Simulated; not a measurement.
System: interstitial H in Cd(GaSe2)2 (I-4) (charge state +1). The step: a concerted move, in which H travels most; the atom moves 2.09 Å along (0.05, 0.29, 0.11) of the unit cell; the moving atom starts with neighbours Se at 1.49 Å and ends with Se at 1.49 Å. DFT values are from the program (plane-wave PAW, 420 eV unless said) in a cell of 56 host sites, spin-restricted, static, with no finite-size correction. The charge state is imposed; whether it is stable for some Fermi level was not computed. Sites that were not tried may lie lower. For the PBE band: the saddle point's order was not checked.

```csv
Level,Forward barrier (eV),Cost of the band or of the saddle's single point
"CHGNet universal potential (has no charge state), its own band",0.27,-
"PBE, the Γ point alone, band relaxed",0.33,about 26 core-minutes (a rough figure)
"PBE, a 2×2×2 k-point mesh shifted by half a step, same geometries",0.30,roughly 8 core-minutes
"r2SCAN at 500 eV, the Γ point alone, same geometries",…,around 2.5 core-minutes (rough)
```

Problem. Fill in the missing entries.

Solution. 
- r2SCAN at 500 eV, the Γ point alone, same geometries, Forward barrier (eV): 0.42

The program is a quantum-chemistry and plane-wave code.
